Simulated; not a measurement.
**How the equilibrium lattice constant a of 1T (CdI2-type) GeI₂ (model structure) moves with the method**

No measured value is used here.

| level (code) | value (Å) |
|---|---|
| LDA | 4.147 |
| PBE | 4.302 |
| PBEsol | 4.196 |
| PBE-D3(BJ) | 4.215 |
| PBE-D4 | 4.210 |
| rVV10 | 4.297 |
| HSE06 | 4.274 |

K meshes differ between the levels. The program's density-functional and Hartree–Fock values are scalar-relativistic unless marked +SOC, with PAW data made under PBE.

A model structure was made by putting elements into a prototype or built by hand; it is no filed structure, need not be a known phase, and can be a saddle point held by its symmetry.

The program is an electronic-structure code.
